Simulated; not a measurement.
ZnSiP2: energy against strain

ZnSiP2 (chalcopyrite, I-42d, 19.341 Å³/atom and stress up to 0.01 GPa in the relaxed cell, c along z) under a strain ε along c (axis z), the other axes held. PBE in a plane-wave DFT program (PAW, default set), 420 eV, 9×9×9 Γ-centred mesh, Fermi-Dirac smearing 0.05 eV; ions are relaxed, or left where forces stay under 0.02 eV/Å, within the symmetry of each cell.

Here s stands for strain and y for E less E0.

```
strain (%)  E less E0 (meV/atom)
----------  --------------------
-1.50                       1.83
-0.75                       0.45
0.00                        0.00
0.75                        0.45
1.50                        1.79
3.00                           ?
```

### Question
Fit y against s with a parabola, and predict the withheld value at s = 3.00.

### Answer
Least squares gives y = -0.002 - 0.0107·s + 0.8051·s². Residuals (row less fit): 0.004, -0.009, 0.002, 0.007, -0.003; standard error 0.009 (degrees of freedom: 2). Twice the quadratic coefficient over the volume, 2 × 0.8051 meV × 10⁴ × 0.1602 / 19.341 Å³, is the elastic constant C33 = 133.4 ± 0.7 GPa (± standard error of the fit, which holds the terms cut off). At the withheld row, y = -0.002 - 0.0107 × 3.00 + 0.8051 × 3.00² = 7.212 meV/atom. The calculation gives 7.07 meV/atom, 0.142 meV/atom below the prediction (2.0 % of the range of y in the table). The row lies outside the fitted rows, so this is an extrapolation. From the scatter of the fitted rows alone, a prediction at this place has a standard error of 0.037 meV/atom, so the miss is 3.8 times that.

A polynomial of degree 3 through the 8 other runs of the series gives 7.08 there, so most of the miss is curvature that the fit leaves out. Rows are the converged runs of the series near zero and its far end; series whose fitted rows scatter by over a few per cent of the range, as at a crossing or softening among them, aren't shown in this form, nor equations of state whose B0' disagrees with the runs' pressures. Most that stay on the fit to the last digits aren't either.
